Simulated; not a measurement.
Input:

End structure of silicon (111): free slab of 16 atomic planes, H on every dangling bond of both faces:

```yaml
crystal:
  lattice:
    - [3.86787, 0.00000, 0.00000]
    - [-1.93394, 3.34968, 0.00000]
    - [0.00000, 0.00000, 42.00000]
  atoms:
    - { symbol: Si, position: [0.00000, 0.00000, 0.22819] }
    - { symbol: Si, position: [0.33333, 0.66667, 0.24632] }
    - { symbol: Si, position: [0.33333, 0.66667, 0.30264] }
    - { symbol: Si, position: [0.66667, 0.33333, 0.32145] }
    - { symbol: Si, position: [0.66667, 0.33333, 0.37783] }
    - { symbol: Si, position: [0.00000, 0.00000, 0.39662] }
    - { symbol: Si, position: [0.00000, 0.00000, 0.45301] }
    - { symbol: Si, position: [0.33333, 0.66667, 0.47180] }
    - { symbol: Si, position: [0.33333, 0.66667, 0.52820] }
    - { symbol: Si, position: [0.66667, 0.33333, 0.54699] }
    - { symbol: Si, position: [0.66667, 0.33333, 0.60338] }
    - { symbol: Si, position: [0.00000, 0.00000, 0.62217] }
    - { symbol: Si, position: [0.00000, 0.00000, 0.67855] }
    - { symbol: Si, position: [0.33333, 0.66667, 0.69736] }
    - { symbol: Si, position: [0.33333, 0.66667, 0.75368] }
    - { symbol: Si, position: [0.66667, 0.33333, 0.77181] }
    - { symbol: H, position: [0.00000, 0.00000, 0.19235] }
    - { symbol: H, position: [0.66667, 0.33333, 0.80765] }
```

Slab: 18 atoms, 25.9 Å thick at the start with caps and adatoms; k 9x9x1, smearing 0.025 eV, dipole-corrected; all atoms relaxed; held to the start's symmetry, so lower structures may exist; no spin, no spin-orbit, no U.

Problem. What is the computed gap of the slab on its k-mesh (PBE run with an electronic-structure code)?

Solution. 0.79 eV

Problem. Estimate the highest filled level below the top vacuum level that PBE returns for this input.

Solution. 4.71 eV
